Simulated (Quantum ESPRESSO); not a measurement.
**Input and output of a self-consistent single point for Mg2Zn (Cmcm, 6 atoms in the cell) (Quantum ESPRESSO)**

Method of the run: PBEsol, GBRV 1.5 ultrasoft (PBESOL) pseudopotentials (plane waves; Quantum ESPRESSO).

This input was run:

```fortran
&CONTROL
   calculation = 'scf',
   outdir = './tmp',
   pseudo_dir = './',
   tprnfor = .true.,
   tstress = .true.,
/
&SYSTEM
   ibrav = 0,
   nat = 6,
   ntyp = 2,
   ecutwfc = 50,
   ecutrho = 250,
   occupations = 'smearing',
   smearing = 'gaussian',
   degauss = 0.019992,
/
&ELECTRONS
   conv_thr = 1e-10,
/
ATOMIC_SPECIES
Mg    24.3050  mg_pbesol_v1.4.uspp.F.UPF
Zn    65.3800  zn_pbesol_v1.uspp.F.UPF
ATOMIC_POSITIONS {crystal}
Mg    0.351130000    0.959210000    0.750000000
Mg    0.648870000    0.040790000    0.250000000
Mg    0.959210000    0.351130000    0.250000000
Mg    0.040790000    0.648870000    0.750000000
Zn    0.675460000    0.324540000    0.750000000
Zn    0.324540000    0.675460000    0.250000000
K_POINTS {automatic}
5 5 5  0 0 0
CELL_PARAMETERS {bohr}
   8.982661955    -4.745584179     0.000000000
   8.982661955     4.745584179     0.000000000
   0.000000000     0.000000000     8.954920776
```

Log, with long lists cut:

```
     Message from routine setup:
     using ibrav=0 with symmetry is DISCOURAGED, use correct ibrav instead
     G-vector sticks info
     --------------------
     sticks:   dense  smooth     PW     G-vecs:    dense   smooth      PW
     Sum        1695    1353    399                50959    36465    5819

     bravais-lattice index     =            0
     lattice parameter (alat)  =      10.1592  a.u.
     unit-cell volume          =     763.4603 (a.u.)^3
     number of atoms/cell      =            6
     number of atomic types    =            2
     number of electrons       =        80.00
     number of Kohn-Sham states=           48
     kinetic-energy cutoff     =      50.0000  Ry
     charge density cutoff     =     250.0000  Ry
     scf convergence threshold =      1.0E-10
     mixing beta               =       0.7000
     number of iterations used =            8  plain     mixing
     Exchange-correlation= SLA  PW   PSX  PSC
                           (   1   4  10   8   0   0   0)

     crystal axes: (cart. coord. in units of alat)
               a(1) = (   0.884192  -0.467123   0.000000 )
               a(2) = (   0.884192   0.467123   0.000000 )
               a(3) = (   0.000000   0.000000   0.881462 )

     reciprocal axes: (cart. coord. in units 2 pi/alat)
               b(1) = (  0.565488 -1.070382  0.000000 )
               b(2) = (  0.565488  1.070382 -0.000000 )
               b(3) = ( -0.000000  0.000000  1.134479 )

     ./mg_pbesol_v1.4.uspp.F.UPF
     Pseudo is Ultrasoft, Zval = 10.0
     Using radial grid of  821 points,  7 beta functions with:
     Q(r) pseudized with  8 coefficients,  rinner =    1.200   1.200   1.200
                                                       1.200   1.200

     ./zn_pbesol_v1.uspp.F.UPF
     Pseudo is Ultrasoft, Zval = 20.0
     Using radial grid of  943 points,  6 beta functions with:
     Q(r) pseudized with  8 coefficients,  rinner =    1.100   1.100   1.100
                                                       1.100   1.100

     atomic species   valence    mass     pseudopotential
     Mg               10.00    24.30500     Mg( 1.00)
     Zn               20.00    65.38000     Zn( 1.00)

      8 Sym. Ops., with inversion, found ( 4 have fractional translation)

   Cartesian axes

     site n.     atom                  positions (alat units)
         1        Mg     tau(   1) = (   1.1585925   0.2840482   0.6610962  )
         2        Mg     tau(   2) = (   0.6097921  -0.2840482   0.2203654  )
         3        Mg     tau(   3) = (   1.1585925  -0.2840482   0.2203654  )
         4        Mg     tau(   4) = (   0.6097921   0.2840482   0.6610962  )
         5        Zn     tau(   5) = (   0.8841923  -0.1639228   0.6610962  )
         6        Zn     tau(   6) = (   0.8841923   0.1639228   0.2203654  )

     number of k points=    27  Gaussian smearing, width (Ry)=  0.0200
                       cart. coord. in units 2pi/alat
        k(    1) = (   0.0000000   0.0000000   0.0000000), wk =   0.0160000
        k(    2) = (   0.0000000   0.0000000   0.2268959), wk =   0.0320000
        k(    3) = (   0.0000000   0.0000000   0.4537917), wk =   0.0320000
   [... 24 lines left out ...]

     Dense  grid:    50959 G-vectors     FFT dimensions: (  54,  54,  48)

     Smooth grid:    36465 G-vectors     FFT dimensions: (  45,  45,  48)

     Initial potential from superposition of free atoms

     starting charge      78.7988, renormalised to      80.0000

     Self-consistent Calculation

     iteration #  1     ecut=    50.00 Ry     beta= 0.70
     Davidson diagonalization with overlap
     ethr =  1.00E-02,  avg # of iterations =  5.8

     total energy              =   -1418.88057471 Ry
     estimated scf accuracy    <       5.79934293 Ry

     iteration #  2     ecut=    50.00 Ry     beta= 0.70
     Davidson diagonalization with overlap
     ethr =  7.25E-03,  avg # of iterations =  3.0

     total energy              =   -1421.75002376 Ry
     estimated scf accuracy    <      12.36917016 Ry

     iteration #  3     ecut=    50.00 Ry     beta= 0.70
     Davidson diagonalization with overlap
     ethr =  7.25E-03,  avg # of iterations =  2.0

     total energy              =   -1422.89979122 Ry
     estimated scf accuracy    <       0.82078336 Ry

   [... 6 blocks of this kind left out ...]

     iteration # 10     ecut=    50.00 Ry     beta= 0.70
     Davidson diagonalization with overlap
     ethr =  1.37E-09,  avg # of iterations =  2.1

     total energy              =   -1422.96448261 Ry
     estimated scf accuracy    <          9.9E-09 Ry

     iteration # 11     ecut=    50.00 Ry     beta= 0.70
     Davidson diagonalization with overlap
     ethr =  1.24E-11,  avg # of iterations =  2.1

     End of self-consistent calculation

          k = 0.0000 0.0000 0.0000 (  4559 PWs)   bands (ev):

  -117.9490-117.9487 -72.2582 -72.2568 -72.2550 -72.2520 -72.2518 -72.2514
   -67.5742 -67.5704 -67.5694 -67.5690 -34.5585 -34.5536 -34.5465 -34.5454
   -34.5354 -34.5348 -34.5316 -34.5301 -34.5270 -34.5223 -34.5220 -34.5213
    -0.2457   0.5803   0.6541   0.7098   0.7413   0.7501   0.8636   0.9217
     0.9271   0.9318   1.0278   6.1040   6.2102   6.4305   6.6252   7.1598
     8.0451   8.0560   8.2173  12.0142  12.7834  13.1737  13.4323  13.4458

          k = 0.0000 0.0000 0.2269 (  4564 PWs)   bands (ev):

  -117.9489-117.9487 -72.2581 -72.2571 -72.2545 -72.2522 -72.2517 -72.2514
   -67.5738 -67.5707 -67.5694 -67.5690 -34.5579 -34.5540 -34.5466 -34.5444
   -34.5408 -34.5338 -34.5306 -34.5290 -34.5251 -34.5228 -34.5227 -34.5210
     0.0274   0.5818   0.7116   0.7264   0.7341   0.7480   0.8724   0.8739
     0.9114   0.9167   1.0313   4.0798   6.6681   6.8946   7.2954   7.4192
     8.2155   8.2754   9.7636  10.4299  11.2880  11.5239  11.5701  11.9394

   [... 25 blocks of this kind left out ...]

     the Fermi energy is     8.1226 ev

!    total energy              =   -1422.96448261 Ry
     estimated scf accuracy    <          5.4E-11 Ry
     smearing contrib. (-TS)   =      -0.00661699 Ry
     internal energy E=F+TS    =   -1422.95786562 Ry

     The total energy is F=E-TS. E is the sum of the following terms:
     one-electron contribution =   -1266.67363049 Ry
     hartree contribution      =     634.76088563 Ry
     xc contribution           =    -149.88254625 Ry
     ewald contribution        =    -641.16257451 Ry

     convergence has been achieved in  11 iterations

     Forces acting on atoms (cartesian axes, Ry/au):

     atom    1 type  1   force =    -0.00135245   -0.00012377    0.00000000
     atom    2 type  1   force =     0.00135245    0.00012377    0.00000000
     atom    3 type  1   force =    -0.00135245    0.00012377    0.00000000
     atom    4 type  1   force =     0.00135245   -0.00012377    0.00000000
     atom    5 type  2   force =     0.00000000   -0.00024005    0.00000000
     atom    6 type  2   force =     0.00000000    0.00024005    0.00000000

     Total force =     0.002737     Total SCF correction =     0.000069

          total   stress  (Ry/bohr**3)                   (kbar)     P=       -1.83
  -0.00001131   0.00000000   0.00000000           -1.66        0.00        0.00
   0.00000000  -0.00007865   0.00000000            0.00      -11.57        0.00
   0.00000000   0.00000000   0.00005268            0.00        0.00        7.75

   JOB DONE.
```

The run converged in 11 iterations.

The starting cell comes from a database of computed structures (which also holds hypothetical and non-ambient phases and stackings), without a prior relaxation at this level.

Cost on one core of a shared machine: roughly 80 s.
